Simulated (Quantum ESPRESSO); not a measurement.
A self-consistent single point of InPt (R-3m, 2 atoms in the cell) with Quantum ESPRESSO.

Method of the run: LDA (PZ), GBRV 1.5 ultrasoft (LDA) pseudopotentials (plane waves; Quantum ESPRESSO 7.5).

```
InPt
1.0
    1.58086     0.91271     4.32430
   -1.58086     0.91271     4.32430
    0.00000    -1.82542     4.32430
In Pt
1 1
Cartesian
  0.00000   0.00000   6.48646
  0.00000   0.00000   0.00000
```

Reference input (self-consistent single point, DFT, LDA (PZ), plane waves, GBRV 1.5 ultrasoft (LDA) pseudopotentials): ecutwfc = 40 Ry; ecutrho = 320 Ry; occupations = smearing; smearing = gauss; degauss = 0.0073499 Ry; potentials = {In: in_lda_v1.4.uspp.F.UPF, Pt: pt_lda_v1.4.uspp.F.UPF}; K_POINTS = automatic 10 10 10 0 0 0; conv_thr = 1e-10 Ry; mixing_beta = 0.5. This run's input differs from it in these lines:

```diff
@@ -12,4 +12,4 @@
     ntyp = 2
-    ecutwfc = 40
-    ecutrho = 320
+    ecutwfc = 46
+    ecutrho = 368
     occupations = 'smearing'
```

Output (repeated stretches shortened):

```
     Self-consistent Calculation

     iteration #  1     ecut=    46.00 Ry     beta= 0.50

     negative rho (up, down):  1.667E-01 0.000E+00

     total energy              =    -341.09698335 Ry
     estimated scf accuracy    <       7.06687002 Ry

     iteration #  2     ecut=    46.00 Ry     beta= 0.50

     negative rho (up, down):  1.723E-01 0.000E+00

     total energy              =    -343.41620369 Ry
     estimated scf accuracy    <       4.12561735 Ry

     iteration #  3     ecut=    46.00 Ry     beta= 0.50

     negative rho (up, down):  1.723E-01 0.000E+00

     total energy              =    -343.93641520 Ry
     estimated scf accuracy    <       0.07865547 Ry

   [... 7 blocks of this kind left out ...]

     iteration # 11     ecut=    46.00 Ry     beta= 0.50

     negative rho (up, down):  1.719E-01 0.000E+00

     total energy              =    -343.95438925 Ry
     estimated scf accuracy    <          1.3E-10 Ry

     iteration # 12     ecut=    46.00 Ry     beta= 0.50

     negative rho (up, down):  1.719E-01 0.000E+00
     End of self-consistent calculation

     Number of k-points >= 100: set verbosity='high' to print the bands.

     the Fermi energy is    16.0048 ev

!    total energy              =    -343.95438925 Ry
     estimated scf accuracy    <          3.7E-13 Ry
     smearing contrib. (-TS)   =      -0.00035827 Ry
     internal energy E=F+TS    =    -343.95403098 Ry

     convergence has been achieved in  12 iterations

     negative rho (up, down):  1.719E-01 0.000E+00

     Forces acting on atoms (cartesian axes, Ry/au):

     atom    1 type  1   force =     0.00000000    0.00000000    0.00000000
     atom    2 type  2   force =    -0.00000000    0.00000000    0.00000000

     Total force =     0.000000     Total SCF correction =     0.000000

     negative rho (up, down):  1.719E-01 0.000E+00
          total   stress  (Ry/bohr**3)                   (kbar)     P=     -112.73
  -0.00072862   0.00000000  -0.00000000         -107.18        0.00       -0.00
  -0.00000000  -0.00072862   0.00000000           -0.00     -107.18        0.00
  -0.00000000   0.00000000  -0.00084180           -0.00        0.00     -123.83

   JOB DONE.
```

The run converged in 12 iterations. Against the reference run the free energy drops by 28.2 meV/atom and the pressure goes from -11.72 to -11.27 GPa.

The starting cell comes from a database of computed structures (which also holds hypothetical and non-ambient phases and stackings), without a prior relaxation at this level. Its lattice was rescaled by a random factor within 2.5 % of one. Spin polarisation is off.

Cost on one core of a shared machine: roughly 80 s.
